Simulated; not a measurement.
A stack in vacuum: Hf-slab (√7×√7, four atomic layers) on hBN (√12×√12), twisted by 190.9° (the planes next to the gap being B/N below and Hf above; layers strained to one cell, and both buckled once relaxed); the local minimum reached from a spacing of 2.1 Å, and another start can end elsewhere.

Computed with PBE+D3(BJ) (plane waves to 420 eV, PAW). Scalar-relativistic, without spin–orbit coupling. Its k-point mesh 5×5×1, Fermi–Dirac width 0.05 eV. A dipole correction is on.

### Question
Predict its spacing, binding and band alignment.

### Answer
```
Quantity                                                                                                                                                                  Result
----------------------------------------------------------------------------------  --------------------------------------------------------------------------------------------
height from the topmost B/N atom to the lowest Hf atom                                                                                                                    1.79 Å
step of the vacuum level across the stack (top less bottom)                                                                                                             +0.88 eV
in-plane strain of Hf-slab against the same thin slab relaxed alone                                                                                                       +4.2 %
interaction energy of the frozen layers                                                                                                                             -96.6 meV/Å²
interaction energy without the D3 term at this geometry                                                                                                             -57.6 meV/Å²
work functions of the lower and upper faces                                                                                                                     3.39 and 4.27 eV
estimate of the barrier from a rigid shift of the sheet's edges                     withheld, since binding this strong or this close can mix the sheet's bands with the metal's
work function of the lone frozen Hf-slab, hBN side                                                                                                                       4.18 eV
electron barrier by the Schottky–Mott rule, from the layers frozen as in the stack                                                                                       2.52 eV
```
